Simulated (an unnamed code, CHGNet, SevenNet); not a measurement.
How the equilibrium lattice constant a of RhTe2 (P-3m1, No. 164, 3 atoms in the cell; start mp-228) moves with the method

No measured value is used here.

```json
[
 {"level (code)": "CHGNet 0.3.0", "value (Å)": "3.990"},
 {"level (code)": "SevenNet-0", "value (Å)": "3.962"},
 {"level (code)": "SevenNet-l3i5", "value (Å)": "3.969"},
 {"level (code)": "LDA (unnamed code)", "value (Å)": "3.886"},
 {"level (code)": "PBE-D3(BJ) (unnamed code)", "value (Å)": "3.916"}
]
```

CHGNet 0.3.0, SevenNet-0, SevenNet-l3i5, LDA, PBE-D3(BJ): the relaxation could not lower the start's symmetry, so the cell can be a saddle point above a distorted one. SevenNet-0: the cell has another shape than the first-principles one, perhaps another minimum in the same group. The unnamed code's density-functional and Hartree–Fock values are scalar-relativistic unless marked +SOC, with PAW data made under PBE.

Machine-learned potentials (CHGNet 0.3.0, SevenNet-0, SevenNet-l3i5) are trained on DFT data: a solid inside that data is no test of them.

A start named mp-… is a Materials Project structure, which need not be a measured phase.

The unnamed code is an electronic-structure program.
